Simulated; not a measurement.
```
CELL_PARAMETERS angstrom
      4.21475     0.00000     0.00000
      0.00000     5.95575     0.00000
      0.00000     0.00000    12.18009
ATOMIC_POSITIONS crystal
  Ga 0.00000 0.99362 0.99963
  P  0.50000 0.22461 0.00235
  Ga 0.50000 0.49362 0.15214
  P  0.00000 0.72461 0.14942
  In 0.00000 0.00316 0.31454
  P  0.50000 0.26108 0.31350
  In 0.50000 0.50797 0.48824
  P  0.00000 0.75957 0.49006
  In 0.00000 0.00797 0.66353
  P  0.50000 0.25957 0.66171
  In 0.50000 0.50316 0.83722
  P  0.00000 0.76108 0.83827
```

Method: PBE (plane waves to 420 eV, PAW). No spin–orbit coupling; PBE gaps are too small against experiment. Its k-point mesh 6×4×2, Fermi–Dirac width 0.01 eV.

Question: This cell holds two materials in layers. Name them, and give its gap.

Answer: A (110) superlattice of 2 layers of GaP and 4 of InP (both in the zinc blende type), in-plane lattice that of InP; the cell holds Ga2P6In4.
The strain of bulk GaP held on this lattice, in plane and along the normal is +8.25 and +8.17 %, then -2.67 % and the PBE gap of the superlattice over the mesh and listed points off it is 0.30 eV.
